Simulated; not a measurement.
We consider cubic perovskite RbMnF3, described by PBEsol-D3(BJ) (plane waves, PAW).

Numerical settings: plane-wave cutoff 520 eV, 8×8×8 k mesh, Fermi–Dirac smearing 0.01 eV, ferromagnetic order (5 μB per cell), scalar-relativistic PAW data made under PBE.

Cell (relaxed at this level):

```
MnRbF3
1.0
    4.19518     0.00000     0.00000
    0.00000     4.19518     0.00000
    0.00000     0.00000     4.19518
Rb Mn F
1 1 3
Direct
  0.00000   0.00000   0.00000
  0.50000   0.50000   0.50000
  0.50000   0.00000   0.50000
  0.00000   0.50000   0.50000
  0.50000   0.50000   0.00000
```

### Question
Estimate the Γ–Γ gap, bulk modulus, smallest direct gap on the k points sampled and pressure derivative B′ of the bulk modulus that the calculation returns.

### Answer

Γ–Γ gap: 3.46 eV
bulk modulus: 73.0 GPa
smallest direct gap on the k points sampled: 1.96 eV
pressure derivative B′ of the bulk modulus: 4.7

Note: the ferromagnetic order was assumed, whereas real RbMnF3 orders as a G-type antiferromagnet, so the gaps belong to the ferromagnetic state; the relaxation could not lower the start's symmetry, so the cell can be a saddle point above a distorted one.

Spin–orbit coupling is not included.

Static lattice: no zero-point or thermal effects.

Computing time: roughly 2.4 core-minutes.

The program is an electronic-structure code.
